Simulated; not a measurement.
ZnTe under load (space group I-4m2), r2SCAN with spin-orbit coupling, rigid bands run with an electronic-structure code. Condition of this run: biaxial stress xx = yy = 2 GPa (compression positive) (the target of the relaxation). Band gap 1.55 eV, N_c = 9.86e17 cm⁻³ and N_v = 4.18e18 cm⁻³ at 300 K, conductivity masses along z (a = (0.00, 2.98, 3.14) Å; b = (2.98, 0.00, 3.14) Å; c = (2.98, 2.98, 0.00) Å) of 0.119 mₑ (electrons) and 0.533 mₑ (holes). Take k_BT = 0.02585 eV.

Question: Find the intrinsic carrier density and the intrinsic Fermi level.

Answer: n_i = √(N_c N_v) exp(−E_g/2k_BT) = 2.03e18 × exp(−29.98) = 1.9e5 cm⁻³. The level lies (k_BT/2) ln(N_v/N_c) = 19 meV from mid-gap (positive towards the conduction band). Each 0.1 eV added to the gap lowers n_i by a factor of 6.9.

Question: A film of it is 5 nm thick, with its normal along the direction named. Estimate the confinement energies in an infinite well.

Answer: ħ²π²/(2m t²) = 0.376 eV·nm²/(m/mₑ × t²) gives 126 meV for electrons and 28.2 meV for holes, so the gap would widen to about 1.70 eV. Finite barriers and nonparabolic bands lower this, and with several valleys or bands the heaviest mass along the normal sets the lowest level, not this average.

Question: What thermal injection velocity √(2k_BT/πm) limits a ballistic channel along the direction named?

Answer: 1.56e7 cm/s for electrons and 7.37e6 cm/s for holes, a ratio of √(m_h/m_e) = 2.12, for dilute carriers.

Rigid bands with the computed gap; masses take one relaxation time for all states.
